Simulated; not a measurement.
Fluorite PbF2 (high-temperature phase): smallest direct gap on the k points sampled by level of theory

No measured value is used here.

```json
[
 {"level (code)": "LDA+SOC", "value (eV)": "4.04"},
 {"level (code)": "BLYP", "value (eV)": "4.66"},
 {"level (code)": "PBE+SOC", "value (eV)": "4.18"},
 {"level (code)": "PBEsol+SOC", "value (eV)": "4.08"},
 {"level (code)": "r²SCAN+SOC", "value (eV)": "4.66"},
 {"level (code)": "HSE06+SOC", "value (eV)": "5.47"},
 {"level (code)": "PBE0", "value (eV)": "6.59"},
 {"level (code)": "r²SCAN0", "value (eV)": "6.95"},
 {"level (code)": "Hartree–Fock", "value (eV)": "12.73"},
 {"level (code)": "G0W0@HSE06", "value (eV)": "7.68"},
 {"level (code)": "G0W0@PBE", "value (eV)": "6.94"},
 {"level (code)": "G0W0@r²SCAN", "value (eV)": "7.24"}
]
```

At these levels the smallest gap is indirect and lower: LDA+SOC 3.89, BLYP 4.51, PBE+SOC 4.04, PBEsol+SOC 3.94, r²SCAN+SOC 4.52, HSE06+SOC 5.34, PBE0 6.45, r²SCAN0 6.82, Hartree–Fock 12.64, G0W0@HSE06 7.53, G0W0@PBE 6.77, G0W0@r²SCAN 7.07 eV. Computed values are for a static lattice. Levels without +SOC have no spin–orbit coupling; where heavier elements are present it shifts gaps, mostly down, and can invert bands.  G0W0@HSE06, G0W0@PBE, G0W0@r²SCAN: filled d or f shells below the valence bands can shift G0W0 gaps through exchange with them, which wasn't tested here. G0W0@HSE06: GW on a hybrid start was not checked against another program. Values are at the measured cell. Cutoffs and k meshes differ between the levels. The program's density-functional and Hartree–Fock values are scalar-relativistic unless marked +SOC, with PAW data made under PBE.

The program is a code for electronic structure.
